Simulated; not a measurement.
Start of a relaxation of a one-dimensional Mo body, 25 atoms a period:

```xyz
25
Lattice="20.0000 0.0000 0.0000 0.0000 20.0000 0.0000 0.0000 0.0000 3.1500" Properties=species:S:1:pos:R:3 pbc="T T T"
Mo     5.5452     5.5452     0.0000
Mo     5.5452    10.0000     0.0000
Mo     5.5452     7.7726     1.5750
Mo     5.5452    14.4548     0.0000
Mo     5.5452    12.2274     1.5750
Mo     7.7726     5.5452     1.5750
Mo    10.0000     5.5452     0.0000
Mo     7.7726     7.7726     0.0000
Mo     7.7726    10.0000     1.5750
Mo    10.0000    10.0000     0.0000
Mo    10.0000     7.7726     1.5750
Mo     7.7726    12.2274     0.0000
Mo     7.7726    14.4548     1.5750
Mo    10.0000    14.4548     0.0000
Mo    10.0000    12.2274     1.5750
Mo    12.2274     5.5452     1.5750
Mo    14.4548     5.5452     0.0000
Mo    12.2274     7.7726     0.0000
Mo    12.2274    10.0000     1.5750
Mo    14.4548    10.0000     0.0000
Mo    14.4548     7.7726     1.5750
Mo    12.2274    12.2274     0.0000
Mo    12.2274    14.4548     1.5750
Mo    14.4548    14.4548     0.0000
Mo    14.4548    12.2274     1.5750
```

These are PBE (plane waves to 420 eV, PAW) values and carry that method's errors. Mesh 1×1×20. No spin polarisation, so a magnetic state wasn't tested. Isolated but for its images some 11 Å away. A hypothetical model. Values not marked SOC lack spin–orbit coupling. Fermi–Dirac width 0.05 eV. Atoms and the period are free, but the start's tetragonal symmetry is kept, so less symmetric shapes weren't tested.

Question: What does it relax into, and how much energy is released?

Answer: The free energy falls by 1.952 eV a period.

```xyz
25
Lattice="20.0000 0.0000 0.0000 0.0000 20.0000 0.0000 0.0000 0.0000 3.1103" Properties=species:S:1:pos:R:3 pbc="T T T"
Mo     5.7177     5.7177     0.0000
Mo     5.6281    10.0000     0.0000
Mo     5.5952     7.7503     1.5551
Mo     5.7177    14.2823     0.0000
Mo     5.5952    12.2497     1.5551
Mo     7.7503     5.5952     1.5551
Mo    10.0000     5.6281     0.0000
Mo     7.7657     7.7657     0.0000
Mo     7.7646    10.0000     1.5551
Mo    10.0000    10.0000     0.0000
Mo    10.0000     7.7646     1.5551
Mo     7.7657    12.2343     0.0000
Mo     7.7503    14.4048     1.5551
Mo    10.0000    14.3719     0.0000
Mo    10.0000    12.2354     1.5551
Mo    12.2497     5.5952     1.5551
Mo    14.2823     5.7177     0.0000
Mo    12.2343     7.7657     0.0000
Mo    12.2354    10.0000     1.5551
Mo    14.3719    10.0000     0.0000
Mo    14.4048     7.7503     1.5551
Mo    12.2343    12.2343     0.0000
Mo    12.2497    14.4048     1.5551
Mo    14.2823    14.2823     0.0000
Mo    14.4048    12.2497     1.5551
```
